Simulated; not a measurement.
Related cells compared by their density of states at the Fermi level.

Cell A: AlFe (CsCl type, Pm-3m), 2 atoms in the cell; spin state with PBE: net moment 0.7 μB a cell, k-point mesh 16×16×16 on the run's own vectors.
```
CELL_PARAMETERS angstrom
      2.87559     0.00000     0.00000
      0.00000     2.87559     0.00000
      0.00000     0.00000     2.87559
ATOMIC_POSITIONS crystal
  Al 0.00000 0.00000 0.00000
  Fe 0.50000 0.50000 0.50000
```

Cell B: AlNi (CsCl type, Pm-3m), 2 atoms in the cell; spin state with PBE: no moments, k-point mesh 16×16×16 on the run's own vectors.
```
AlNi
1.0
    2.89301     0.00000     0.00000
    0.00000     2.89301     0.00000
    0.00000     0.00000     2.89301
Al Ni
1 1
Direct
  0.50000   0.50000   0.50000
  0.00000   0.00000   0.00000
```

Plane-wave PAW calculations with the program, its PAW set soft_1, cutoff 420 eV, 500 eV for r2SCAN. The structures are at rest with PBE; other levels are single points on them. Neutral cells; Fermi-Dirac smearing of at most 0.10 eV in the solids, energies taken to zero width. The lattices are those relaxed with PBE, so at other levels the solids can be strained, which adds to the spread. Spin states are those reached from the starting moments, not proven ground states. A dispersion term ran beside these levels; it doesn't touch the electrons. Both spins, broadened by a Gaussian of 0.2 eV on the run's mesh.

**Question.** Give the density of states at the Fermi level (states/eV per atom) at the level PBE, cell by cell.

**Answer.** 
| cell | PBE |
|---|---|
| A | 1.1 |
| B | 0.42 |

With PBE the value of A exceeds that of B by 0.68 states/eV per atom.

**Question.** Does the picture change with the functional?

**Answer.** 
```tsv
cell	r2SCAN
A	1.1
B	0.41
```

With r2SCAN the value of A exceeds that of B by 0.69 states/eV per atom.
